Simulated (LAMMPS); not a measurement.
One boundary with several potentials: a symmetric tilt boundary about [001] in SiC (zinc blende), boundary plane (210) of one grain on (2-10) of the other, Σ5.

Models:
- MEAM SiC.meam: classical force field (static), pair style meam, file SiC.meam (LAMMPS)
- SiC.gw: classical force field (static), pair style gw, file SiC.gw (LAMMPS)
- SiCGe.tersoff-Si(D)-C: classical force field (static), pair style tersoff, file SiCGe.tersoff (SiCGe.tersoff-Si(D)-C) (LAMMPS); Tersoff, Phys Rev B, 39, 5566 (1989)
- SiC_1994.tersoff: classical force field (static), pair style tersoff, file SiC_1994.tersoff (LAMMPS); Tersoff, Phys Rev B, 49, 16349 (1994)
- SiC_Erhart-Albe.tersoff: classical force field (static), pair style tersoff, file SiC_Erhart-Albe.tersoff (LAMMPS); Erhart and Albe, Phys Rev B, 71, 035211 (2005)

```tsv
potential	energy	excess volume	lattice constant
MEAM SiC.meam	2.88 J/m²	0.35 Å	4.360 Å
SiC.gw	1.62 J/m²	0.25 Å	4.360 Å
SiCGe.tersoff-Si(D)-C	2.59 J/m²	0.27 Å	4.321 Å
SiC_1994.tersoff	3.14 J/m²	0.43 Å	4.280 Å
SiC_Erhart-Albe.tersoff	2.26 J/m²	0.30 Å	4.359 Å
```

Caution: in zinc blende a boundary also has a polarity, which the axes of the two grains fix.

Caution (row SiC_1994.tersoff): the lowest energy was reached by under three starts, so a lower structure may have been missed.
